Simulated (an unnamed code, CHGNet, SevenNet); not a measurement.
Formation enthalpy of YGe (Cmcm, No. 63, 4 atoms in the cell; start mp-9971) at several levels of theory

No measured value is used here.

### Question
Put these levels in order of the formation enthalpy that they give for YGe (Cmcm, No. 63, 4 atoms in the cell; start mp-9971), smallest first: CHGNet 0.3.0, CHGNet-r²SCAN, LDA (unnamed code), SevenNet-l3i5.

### Answer
CHGNet-r²SCAN (-1.043 eV/atom), LDA (-0.999 eV/atom), CHGNet 0.3.0 (-0.964 eV/atom), SevenNet-l3i5 (-0.909 eV/atom)

CHGNet-r²SCAN, CHGNet 0.3.0, LDA, SevenNet-l3i5: the relaxation could not lower the start's symmetry, so the cell can be a saddle point above a distorted one. Each level is taken at its own relaxed cell. The unnamed code's density-functional and Hartree–Fock values are scalar-relativistic unless marked +SOC, with PAW data made under PBE.

Machine-learned potentials (CHGNet 0.3.0, CHGNet-r²SCAN, SevenNet-l3i5) are trained on DFT data: a solid inside that data is no test of them.

A start named mp-… is a Materials Project structure, which need not be a measured phase.
